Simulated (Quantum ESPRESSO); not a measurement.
A working Quantum ESPRESSO input for a (001) slab of MoP (cut from a parent of space group no. 187; 6 atoms in the cell) (DFT, PBE, plane waves, PseudoDojo standard norm-conserving (PBE) pseudopotentials):

```fortran
&CONTROL
   calculation = 'scf',
   prefix = 'pwscf',
   outdir = './out',
   pseudo_dir = './',
   tprnfor = .true.,
   tstress = .true.,
/
&SYSTEM
   ibrav = 0,
   nat = 6,
   ntyp = 2,
   ecutwfc = 80,
   occupations = 'smearing',
   smearing = 'fermi-dirac',
   degauss = 0.0073499,
/
&ELECTRONS
   conv_thr = 1e-10,
   mixing_beta = 0.3,
/
ATOMIC_SPECIES
Mo    95.9500  Mo.upf
P     30.9738  P.upf
CELL_PARAMETERS {angstrom}
   3.276811749     0.000000000     0.000000000
  -1.638405874     2.837802218     0.000000000
   0.000000000     0.000000000    17.955700000
ATOMIC_POSITIONS {crystal}
Mo    0.000000000    0.000000000    0.367081000
Mo    0.000000000    0.000000000    0.544306000
Mo    0.000000000    0.000000000    0.721537000
P     0.333333333    0.666666667    0.278463000
P     0.333333333    0.666666667    0.455694000
P     0.333333333    0.666666667    0.632924000
K_POINTS {automatic}
8 8 1  0 0 0
```

The run converged in 20 iterations: free energy E − TS -6303.1784 eV; Fermi level (on the code's own zero) 6.51 eV; pressure averaged over the cell with its vacuum -5.21 GPa; largest force (vector length) 2.013 eV/Å. Each of these slips is then made, one at a time:

(1)
```diff
+   input_dft = 'scan',
```

(2)
```diff
-CELL_PARAMETERS {angstrom}
-   3.276811749     0.000000000     0.000000000
-  -1.638405874     2.837802218     0.000000000
-   0.000000000     0.000000000    17.955700000
+CELL_PARAMETERS {bohr}
+   3.276811366     0.000000000     0.000000000
+  -1.638405683     2.837801886     0.000000000
+   0.000000000     0.000000000    17.955699535
```

Task: What happens in each case?

Result: 
(1) A functional that needs a library missing from this build. The program stopped before any SCF iteration.
```
Error in routine set_dft_from_name (2):
libxc needed for this functional
```

(2) Cell lengths in the wrong unit (bohr against Å). The run converged in 20 iterations without an error; against the sound input the free energy goes up by 106 eV/atom and the largest force goes from 2.013 to 263.8 eV/Å.

The starting cell comes from a database of computed structures (which also holds hypothetical and non-ambient phases and stackings), without a prior relaxation at this level. The slab is cut from that crystal, and its faces are unrelaxed. Its lattice was rescaled in the plane by a random factor within 2.5 % of one. Spin polarisation is off; with an odd number of electrons in the cell that forces a metal, and a magnetic state may lie lower. The two faces of this cut differ, and no dipole correction was used. In the base run, forces exceed 1 eV/Å.

Left out of this page: 2 runs of the series outside the window shown, repeating another row's setting, or not comparable; 1 run of the series stopped by limits of time or memory.
